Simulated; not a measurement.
Subject: the energy of configuration A over configuration B. The value is E(A) − E(B).

Cell A: a layer of MoS2 (R3m), 28 atoms, hexagonal cell of 9.46 Å (77.5 Å²), symmetry P3m1 within 0.02 Å, 4.1 Å thick under 17 Å of vacuum, in-plane vectors held at the crystal's; planes from bottom to top: S9 | Mo9 | S9 | W, its two faces unlike (dipole correction applied); added, foreign or displaced atoms, above the top plane: W bound to 3 S at 2.18 Å; the host is a cell whose start was taken from, or built on, an entry of a structure database, and that this text hasn't matched to a measured one; spin state with PBE: run without spin, k-point mesh 4×4×1.
```yaml
crystal:
  lattice:
    - [9.45957, 0.00000, 0.00000]
    - [-4.72979, 8.19223, 0.00000]
    - [0.00000, 0.00000, 20.69676]
  atoms:
    - { symbol: S, position: [0.11418, 0.22376, 0.38225] }
    - { symbol: Mo, position: [0.00047, 0.99953, 0.45663] }
    - { symbol: S, position: [0.11244, 0.22289, 0.53165] }
    - { symbol: S, position: [0.11016, 0.55366, 0.37995] }
    - { symbol: Mo, position: [0.00047, 0.33428, 0.45663] }
    - { symbol: S, position: [0.11105, 0.55543, 0.53227] }
    - { symbol: S, position: [0.11016, 0.88984, 0.37995] }
    - { symbol: Mo, position: [0.00305, 0.66819, 0.45625] }
    - { symbol: S, position: [0.11105, 0.88895, 0.53227] }
    - { symbol: S, position: [0.44520, 0.22373, 0.38220] }
    - { symbol: Mo, position: [0.33181, 0.99695, 0.45625] }
    - { symbol: S, position: [0.42934, 0.19202, 0.54289] }
    - { symbol: S, position: [0.44520, 0.55480, 0.38220] }
    - { symbol: Mo, position: [0.34144, 0.33739, 0.45787] }
    - { symbol: S, position: [0.42934, 0.57066, 0.54289] }
    - { symbol: S, position: [0.44634, 0.88984, 0.37995] }
    - { symbol: Mo, position: [0.33181, 0.66819, 0.45625] }
    - { symbol: S, position: [0.44457, 0.88895, 0.53227] }
    - { symbol: S, position: [0.77624, 0.22376, 0.38225] }
    - { symbol: Mo, position: [0.66572, 0.99953, 0.45663] }
    - { symbol: S, position: [0.77711, 0.22289, 0.53165] }
    - { symbol: S, position: [0.77627, 0.55480, 0.38220] }
    - { symbol: Mo, position: [0.66261, 0.33739, 0.45787] }
    - { symbol: S, position: [0.80798, 0.57066, 0.54289] }
    - { symbol: S, position: [0.77624, 0.88582, 0.38225] }
    - { symbol: Mo, position: [0.66261, 0.65856, 0.45787] }
    - { symbol: S, position: [0.77711, 0.88756, 0.53165] }
    - { symbol: W, position: [0.55556, 0.44444, 0.57587] }
```

Cell B: a layer of MoS2 (R3m), 28 atoms, hexagonal cell of 9.46 Å (77.5 Å²), symmetry P3m1 within 0.02 Å, 4.2 Å thick under 16 Å of vacuum, in-plane vectors held at the crystal's; planes from bottom to top: S9 | Mo9 | S9 | W, its two faces unlike (dipole correction applied); added, foreign or displaced atoms, above the top plane: W bound to 3 S at 2.22 Å; the host is a cell whose start was taken from, or built on, an entry of a structure database, and that this text hasn't matched to a measured one; spin state with PBE: run without spin, k-point mesh 4×4×1.
```yaml
crystal:
  lattice:
    - [9.45957, 0.00000, 0.00000]
    - [-4.72979, 8.19223, 0.00000]
    - [0.00000, 0.00000, 20.69676]
  atoms:
    - { symbol: S, position: [0.11586, 0.22460, 0.38300] }
    - { symbol: Mo, position: [0.00061, 0.99723, 0.45567] }
    - { symbol: S, position: [0.08226, 0.20780, 0.54351] }
    - { symbol: S, position: [0.11016, 0.55651, 0.38018] }
    - { symbol: Mo, position: [0.00061, 0.33671, 0.45567] }
    - { symbol: S, position: [0.11147, 0.55519, 0.53262] }
    - { symbol: S, position: [0.11016, 0.88698, 0.38018] }
    - { symbol: Mo, position: [0.00000, 0.66667, 0.45715] }
    - { symbol: S, position: [0.11147, 0.88961, 0.53262] }
    - { symbol: S, position: [0.44207, 0.22460, 0.38300] }
    - { symbol: Mo, position: [0.32996, 0.99723, 0.45567] }
    - { symbol: S, position: [0.45887, 0.20780, 0.54351] }
    - { symbol: S, position: [0.44207, 0.55081, 0.38300] }
    - { symbol: Mo, position: [0.33333, 0.33333, 0.45905] }
    - { symbol: S, position: [0.45887, 0.58441, 0.54351] }
    - { symbol: S, position: [0.44466, 0.88900, 0.37994] }
    - { symbol: Mo, position: [0.32996, 0.66606, 0.45567] }
    - { symbol: S, position: [0.44354, 0.88843, 0.53122] }
    - { symbol: S, position: [0.77767, 0.22201, 0.37994] }
    - { symbol: Mo, position: [0.66667, 0.00000, 0.45589] }
    - { symbol: S, position: [0.77823, 0.22313, 0.53122] }
    - { symbol: S, position: [0.77969, 0.55651, 0.38018] }
    - { symbol: Mo, position: [0.66943, 0.33671, 0.45567] }
    - { symbol: S, position: [0.77705, 0.55519, 0.53262] }
    - { symbol: S, position: [0.77767, 0.88900, 0.37994] }
    - { symbol: Mo, position: [0.66943, 0.66606, 0.45567] }
    - { symbol: S, position: [0.77823, 0.88843, 0.53122] }
    - { symbol: W, position: [0.33333, 0.33333, 0.58424] }
```

All numbers come from an electronic-structure code, plane waves with PAW, its PAW set soft_1, cutoff 420 eV, 500 eV for r2SCAN. The structures are at rest with PBE+D3(BJ), within the held lattices; other levels are single points on them. HSE06 runs on coarser k-point meshes, mended by the PBE difference between the two meshes. Neutral cells; Fermi-Dirac smearing of at most 0.05 eV in the solids, energies taken to zero width. The lattices are those relaxed with PBE+D3(BJ), so at other levels the solids can be strained, which adds to the spread. Larger cells are relaxed from a start prepared with the learned potential CHGNet till forces fall under 0.03 eV/Å, which some starts already meet. A dispersion term (D3(BJ), or D4 for r2SCAN) was computed beside these levels and is taken off wherever the name lacks it. No zero-point or thermal terms. The structures are the rest points that the relaxations reached, not proven lowest. Spin-orbit coupling is left out. No Hubbard U is applied. Both cells were run only without spin; a lone W adatom may carry a moment, and magnetic states, which may lie lower and could change the order of A and B, weren't tried. No correction for cell size. Cell A has symmetry P3m1 within 0.02 Å and got no random move, so less symmetric positions, which may lie lower, weren't tried. Cell B has symmetry P3m1 within 0.02 Å and got no random move, so less symmetric positions, which may lie lower, weren't tried.

What value does PBE+D3(BJ) give?

-0.06 eV for A less B, so A lies lower.

List the value at the remaining levels and say how far they part.


| Level | value (eV) | less PBE+D3(BJ) |
|---|---|---|
| PBE | -0.02 | 0.04 |
| r2SCAN | -0.01 | 0.05 |
| r2SCAN+D4 | -0.02 | 0.04 |
| HSE06 | -0.10 | -0.04 |

The levels shown span 0.09 eV, from HSE06 (-0.10) to r2SCAN (-0.01).
